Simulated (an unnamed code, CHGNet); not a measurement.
Segregation of Na: Al (fcc), Σ9 (114) [1-10] symmetric tilt

One Na atom replaces one Al atom in a bicrystal of 34 atoms (one solute to 35 Å² of one boundary, a high coverage: the Na atoms repeat every 2.86 Å along the tilt axis, in close rows, so the energies are those of rows and not of a lone solute); atoms relaxed at each level, cell held. With Na at the farthest site, the two levels end in different arrangements of the boundary's atoms, so the columns differ by structure as well as by the energy given to one structure. Energies count from the site farthest from both boundaries, which lies only 3.9 Å away; negative means that the solute is drawn to the site. The cell is neutral. 

Levels: PBE (unnamed code, plane waves, PAW) and the machine-learned potential CHGNet 0.3.0. No spin-orbit coupling.

```json
[
 {"distance (Å)": "0.00", "PBE (eV)": "-0.15", "CHGNet (eV)": "-0.07"},
 {"distance (Å)": "0.00", "PBE (eV)": "0.86", "CHGNet (eV)": "0.31"},
 {"distance (Å)": "1.35", "PBE (eV)": "0.59", "CHGNet (eV)": "0.19"},
 {"distance (Å)": "1.38", "PBE (eV)": "-0.02", "CHGNet (eV)": "0.04"},
 {"distance (Å)": "3.90", "PBE (eV)": "0.00", "CHGNet (eV)": "0.00"}
]
```
